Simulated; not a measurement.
Base system: an 8-atom supercell of Pt in the fcc (Cu type) structure (space group Fm-3m, No. 225; a = 3.970 Å) at its relaxed geometry.

Computed with DFT with PBE, PAW potentials and a 420 eV plane-wave cutoff, spin-orbit coupling left out.

For the base:

| Property | Result |
|---|---|
| Pressure | -0.1 GPa |

It is then changed as follows: a neutral H interstitial (started 1.69 Å from the nearest host atom), atoms relaxed at fixed cell, starting from a slightly rattled geometry.

Problem. Predict the new final site of the added atom, largest displacement of a host atom from its site in the perfect cell and pressure.

Solution. The final site of the added atom amounts to 6 Pt at 1.85–2.21 Å (octahedral); the largest displacement of a host atom from its site in the perfect cell is 0.03 Å; the pressure rises by 6.7 GPa, from -0.1 GPa to 6.6 GPa.

The cell is small, so the values are those of an ordered compound at a high defect concentration; dilute-limit values will differ. The final runs are not spin-polarised. The defect cell is not spin-polarised.
